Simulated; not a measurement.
A periodic cell of CaO (rock salt) whose third vector is tilted, so that it holds one planar fault; atoms relaxed along the normal.

```xyz
12
Lattice="3.4159 0.0000 0.0000 0.0000 3.4159 0.0000 0.5693 0.0000 14.4925" Properties=species:S:1:pos:R:3 pbc="T T T"
Ca     0.0000     0.0000    13.2528
O      0.0000     0.0000     1.2401
Ca     1.7080     1.7080     1.2397
O      1.7080     1.7080    13.2525
Ca     0.0000     0.0000     3.6330
O      0.0000     0.0000     6.0433
Ca     1.7080     1.7080     6.0422
O      1.7080     1.7080     3.6310
Ca     0.0000     0.0000     8.4503
O      0.0000     0.0000    10.8616
Ca     1.7080     1.7080    10.8596
O      1.7080     1.7080     8.4493
```

k-points: Γ-centred 8×8×2 mesh; occupations: Fermi-Dirac, 0.050 eV; spin polarisation not allowed. Scalar-relativistic, no spin-orbit coupling.

Question: By how much is the crystal slipped, and what fault energy does PBE give against the unslipped cell?

Answer: On the {100} plane the upper crystal moved by 2/12 of 1/2<110>, a shift of (0.57, 0.00) Å; the fault energy is 439 mJ/m² at the held height of the stack.
